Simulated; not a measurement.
Antifluorite Li2Te was calculated with PBEsol+SOC (PAW).

Numerical settings: plane-wave cutoff 520 eV, 10×10×10 k mesh, Fermi–Dirac smearing 0.01 eV, PAW data made under PBE.

Cell (relaxed at this level):

```cif
data_Li2Te
_chemical_formula_sum 'Li2 Te1'
_space_group_name_H-M_alt 'P 1'
_space_group_IT_number 1
_cell_length_a 4.55754
_cell_length_b 4.55754
_cell_length_c 4.55754
_cell_angle_alpha 60.000
_cell_angle_beta 60.000
_cell_angle_gamma 60.000
loop_
_space_group_symop_operation_xyz
  'x, y, z'
loop_
_atom_site_label
_atom_site_type_symbol
_atom_site_fract_x
_atom_site_fract_y
_atom_site_fract_z
_atom_site_occupancy
Li1 Li 0.25000 0.25000 0.25000 1
Li2 Li 0.75000 0.75000 0.75000 1
Te1 Te 0.00000 0.00000 0.00000 1
```

**Question.** Predict the bulk modulus B0, band gap, smallest direct gap on the k points sampled and pressure derivative B′ of the bulk modulus.

**Answer.** 
- bulk modulus B0: 27.1 GPa
- band gap: 2.07 eV (indirect)
- smallest direct gap on the k points sampled: 2.87 eV
- pressure derivative B′ of the bulk modulus: 3.9

Computed values are for the static lattice.

The result took roughly 2.3 core-minutes.
